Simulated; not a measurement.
Checking a run of the unnamed code on a (110) slab of Sr (cut from a parent of space group no. 225; 8 atoms in the cell). The aim is a self-consistent single point with DFT, PBE, plane waves, PAW files.

Input:

Unnamed-code input:
```yaml
# Sr
crystal:
  lattice:
    - [6.09390600, 0.00000000, 0.00000000]
    - [0.00000000, 8.61808400, 0.00000000]
    - [0.00000000, 0.00000000, 18.43520000]
  atoms:
    - { symbol: Sr, position: [0.00000000, 0.62500000, 0.44182300] }
    - { symbol: Sr, position: [0.50000000, 0.37500000, 0.32546400] }
    - { symbol: Sr, position: [0.50000000, 0.87500000, 0.32546400] }
    - { symbol: Sr, position: [0.00000000, 0.12500000, 0.44182300] }
    - { symbol: Sr, position: [0.00000000, 0.12500000, 0.67453600] }
    - { symbol: Sr, position: [0.50000000, 0.87500000, 0.55817700] }
    - { symbol: Sr, position: [0.50000000, 0.37500000, 0.55817700] }
    - { symbol: Sr, position: [0.00000000, 0.62500000, 0.67453600] }
basis:
  ecutwfc: 420.0
kpoints:
  mp_grid:
    grid: [4, 3, 1]
hamiltonian:
  xc: pbe
  pseudopotentials:
    paw: { folder: ./paw }
    kind: paw
scf:
  occupations:
    method: methfessel_paxton
    width: 0.2
  convergence:
    dr2_threshold: 1.0e-01 eV
output:
  forces: true
  eigenvalues: true
  stress: true
```

Output, abridged:

```
   [... lines left out ...]
Pseudopotentials: kind: paw
Pseudopotential: Sr, paw, valence charge 10
Crystal: 8 atoms, lattice volume = 968.176 Å³
Basis set: ecut = 420 eV, 18901 PW (Γ), exchange–correlation on 90×120×250 points (8 copies of the dense FFT grid, shifted against one another)
Bands: 48, of which v1, the nominal top of the filled ones, is band 40 counted from 1 (39 counted from 0)
Symmetry: 16 space group operations
Space group: Pmmn (ITA 59), of the structure as read, at distance tolerance 9.9e-5 Å
k-points: 6 of 12
Initial density: superposition of atomic densities (neutral atoms: chi_scale 0, normalization atom)
Initial wavefunctions: pseudopotential atomic-orbital guess
Eigensolver: davidson
Functional: x = pbe(κ = 0.804, μ = 0.2195149727645171), c = pbe(β = 0.06672455060314922)
SCF iter   1: F=—  HF=-28352.834624 eV  |F-HF|=—  |Δ(HF+E_count)|=         —  Δρ=7.82e-3  dr2=1.22e1  ethr=3.10e-3  ⟨swp⟩=16.2  Hψ=1760  notcnv=0
all-band conjugate gradients solve this SCF's bands
preconditioner: auto → LDOS
SCF iter   2: F=—  HF=-28352.073972 eV  |F-HF|=—  |Δ(HF+E_count)|=   7.61e-1  S|Δr|=    0.00e0  Δρ=6.61e-3  dr2=8.15e0  ethr=3.10e-3  ⟨swp⟩=6.7  Hψ=759  notcnv=0
SCF iter   3: F=—  HF=-28351.310438 eV  |F-HF|=—  |Δ(HF+E_count)|=   7.64e-1  S|Δr|=    0.00e0  Δρ=1.57e-3  dr2=3.30e-1  ethr=3.10e-3  ⟨swp⟩=5.2  Hψ=664  notcnv=0
SCF iter   4: F=-28351.281484 eV  HF=-28351.280276 eV  |F-HF|=1.21e-3  |Δ(HF+E_count)|=   3.02e-2  S|Δr|=    0.00e0  Δρ=4.15e-4  dr2=3.32e-3  ethr=1.25e-4  ⟨swp⟩=19.7  Hψ=2875  notcnv=0
solved again in the potential of the output density, not every published eigenvalue holds within its bar: 190 eigenvalues moved, the lowest at band 4 …
SCF 1 converged in 4 iterations: F = -28351.281484 eV  dr2 = 3.32e-3
Stability not checked (fill_not_monotonic)
Free energy (F): -28351.281484 eV
Internal energy: -28351.292076 eV  (E = F + TS)
E sigma→0 (E₀):  -28351.284132 eV
Entropy (-TS):   0.010592 eV (1.324 meV/atom)
Fermi energy:    1.083621 eV
--- Forces (eV/Å), atoms counted from 1 ---
  atom   1  Sr     0.00000000     0.00000000     0.09281298
  atom   2  Sr     0.00000000    -0.00000000     0.10832568
  atom   3  Sr     0.00000000     0.00000000     0.10832568
   [... lines left out ...]
  atom   8  Sr     0.00000000     0.00000000    -0.10832568
--- Stress (GPa, compression-positive) ---
       -0.521876       0.000000       0.000000
       -0.000000      -0.063410       0.000000
        0.000000       0.000000      -0.295924
  P = ⅓ Tr σ = -0.2937 GPa (-2.937 kbar)
  The stress holds the Pulay correction. Without it, at fixed plane waves, as pw.x and ABINIT print it: P = -0.2942 GPa
```

Q: Is anything amiss in this input, and did it matter?

A: The run is not sound. The fault is a convergence threshold that is too loose. A loop that stops early leaves an energy error of second order in the density error, but errors of first order in forces and stress. To fix it, tighten the threshold. The run converged in 4 iterations without an error; against the sound input the free energy stays essentially unchanged (within 1 meV/atom) and the largest force goes from 0.104 to 0.108 eV/Å.

An input that runs soundly differs in these lines (not the only fix; some lines may just follow from the change or write a value another way):
```diff
-  convergence:
-    dr2_threshold: 1.0e-01 eV
```

With that input, the run converged in 10 iterations: free energy E − TS (on the zero of these files) -28351.2819 eV; Fermi level (on the code's own zero) 1.09 eV; pressure averaged over the cell with its vacuum -0.29 GPa; largest force (vector length) 0.104 eV/Å (DFT, PBE, plane waves, PAW files).

On the sound input: the starting cell comes from a database of computed structures (which also holds hypothetical and non-ambient phases and stackings), without a prior relaxation at this level. The slab is cut from that crystal, and its faces are unrelaxed. Its lattice was rescaled in the plane by a random factor within 2.5 % of one.
